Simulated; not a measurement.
The reference is TiS$_{2}$ in the CdI2 type structure (space group P-3m1, No. 164; a = 3.410 Å, c = 5.741 Å; layered, stacked along the Cartesian z axis). Axes: x lies along a and z along c of the hexagonal cell.

The values are results of r2SCAN+rVV10, PAW, 500 eV (no spin-orbit coupling), not measurements.

For the base:

Volume per atom: 19.27 Å³
Band gap: 0.13 eV
Pressure: 0.0 GPa

The change: compressive biaxial strain of 0.74 % in the plane normal to [001], as in epitaxy on a mismatched substrate; the out-of-plane cell vector and the atoms relax.

### Question
Estimate the effect on the volume per atom.

### Answer
The volume per atom shrinks by 0.22 Å³ (19.27 Å³ → 19.05 Å³).

### Question
What happens to the band gap?

### Answer
The band gap changes from 0.13 eV to zero.

### Question
How does this affect the pressure?

### Answer
The pressure (mean of the normal stresses, compression positive) goes from zero to 0.9 GPa.

No phonon test of stability was made. All final runs are without spin polarisation. Gaps under 0.05 eV, about the width of the smearing, are given as zero. A zero or small gap of TiS2 can be the functional's error rather than a property of the material.
